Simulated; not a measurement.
AlN is modelled in the cubic space group F-43m (No. 216), the zinc blende structure, Pearson symbol cF8. Conventional cell: a = 4.377 Å, b = 4.377 Å, c = 4.377 Å, α = 90.00°, β = 90.00°, γ = 90.00°. Al on 4a is coordinated by 4 N at 1.895 Å (tetrahedral). N on 4c is coordinated by 4 Al at 1.895 Å (tetrahedral). (Neighbours: up to the widest gap in distance over summed covalent radii, below 1.35, at either atom; cation-cation and far metal-metal contacts left out.)
(The calculation used a cell of 2 atoms; values per cell refer to that cell.)

The cell is a database entry relaxed within its symmetry; it need not be the phase found at ambient conditions. Dynamical quadrupoles are not included, which affects long acoustic waves in this non-centrosymmetric crystal.

Q: What linear thermal expansion coefficient does the quasi-harmonic free energy on the program, PBEsol functional, plane-wave PAW give at 650 K, and what isobaric heat capacity per mole of formula units and Grüneisen parameter?

A: α = 5.6 × 10⁻⁶ K⁻¹; C_P = 44.9 J/(mol K); γ = 0.92. Whether this phase is the stable one at each condition was not tested.
